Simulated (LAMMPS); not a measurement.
Melting line of CdTe (zinc blende) by solid-liquid coexistence.

Method: classical MD, pair style sw, file CdTe.sw; code LAMMPS.

| P (GPa) | melting point | enthalpy of fusion | solid | liquid |
|---|---|---|---|---|
| 0 | 1360 ± 27 K | 0.34 eV/atom | 35.82 Å³/atom | 37.59 Å³/atom |
| 2 | 1390 ± 28 K | 0.33 eV/atom | 33.48 Å³/atom | 34.02 Å³/atom |
| 5 | 1450 ± 29 K | 0.32 eV/atom | 31.07 Å³/atom | 31.85 Å³/atom |

Caution: the real compound melts congruently only under the pressure of its own vapour and loses its more volatile element when open. Under a pressure of 5 GPa real CdTe is no longer zinc blende but rock salt, so that row describes the model's zinc blende crystal only.

Caution: the error of the potential's melting point is set to 2 % at least, a picked allowance for cell size and run length.

Compare the slope of the melting line with the Clausius-Clapeyron value from the lowest pressure. T ΔV/ΔH = 1358 K × 1.77 Å³ / 0.339 eV = 44 K/GPa (1 eV/Å³ = 160.2 GPa); the first two rows give about 14 K/GPa before rounding. The volume change on melting is much smaller at 2 GPa than at 0 GPa, so the line flattens between them, and the rise in melting point is only about as large as the error of each point.
